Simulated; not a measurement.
**A worked fit of the energy of slabs against their depth, with one run withheld: a (001) slab of NaF (cut from a parent of space group no. 225; 4 atoms in the cell)**

```
NaF
1.0
    3.28373     0.00000     0.00000
   -3.28373     3.28373     0.00000
    0.00000     0.00000    16.32190
F Na
2 2
Cartesian
 -1.64186   1.64186   9.32189
  0.00000   0.00000   7.00000
  0.00000   0.00000   9.32189
 -1.64186   1.64186   7.00000
```
(The smallest cell of the table.)

Level of theory: PBE (plane waves, PAW).

Base settings: basis.ecutwfc = 420 eV; kpoints.mp_grid.grid = 10 10 1; hamiltonian.xc = pbe; hamiltonian.pseudopotentials = {kind: paw} (the program's default PAW files); scf.occupations.method = fermi_dirac; scf.occupations.width = 0.01 eV.

The starting cell has typed, rounded lattice constants, without a prior relaxation at this level. The slab is cut from that crystal, and its faces are unrelaxed. Its lattice was rescaled by up to half a per cent. Spin polarisation is off, though cut faces can carry moments; a gap of a slab can lie between surface states.

Deep slabs follow E = 2Aγ + N·e, so a straight line through E against N gives the surface energy without a separate bulk run; a round N·e is taken off to keep the numbers short. The area A is 10.783 Å².

```
atoms N  E − N·(-1148.699 eV) (eV)
-------  -------------------------
4                           0.2869
8                           0.2314
12                               ?
16                          0.1186
20                          0.0628
24                          0.0065
```

### Question
Fit the line to the 5 rows given and predict the withheld one.

### Answer
Means: x̄ = 14.400, ȳ = 0.14124. Σ(x − x̄)(y − ȳ) = -3.861 and Σ(x − x̄)² = 275.2, so b = -0.01403 and a = ȳ − b·x̄ = 0.34327; γ = a/2A = 0.255 J/m² (unrelaxed) and e = -1148.7130 eV per atom. The largest residual of the fitted rows is 0.00037. At x = 12 the line gives 0.1749 eV. The run gave 0.1749 eV, a miss of 0.0000 eV. The rows were chosen because the form fits them, the withheld one included, so this shows the method and is no test of the form.

Keys are those of the program.
